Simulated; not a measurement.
Sc on the 1x1 (0001) surface of hexagonal WC (cut with top plane W), one in a 2x2 cell, energies for each (29.6 Å²). Energies are against an atom of hcp Sc, without zero-point or thermal terms; each row is named by its start.

Computed with PBE (plane waves to 420 eV, PAW).

Q: Which site binds most strongly?
A. top W
B. over C at depth 1.4 Å
C. hollow W-W-W

A: C, hollow W-W-W. Adsorption energies: hollow W-W-W 0.29 eV; over C at depth 1.4 Å 0.39 eV; top W 0.82 eV.
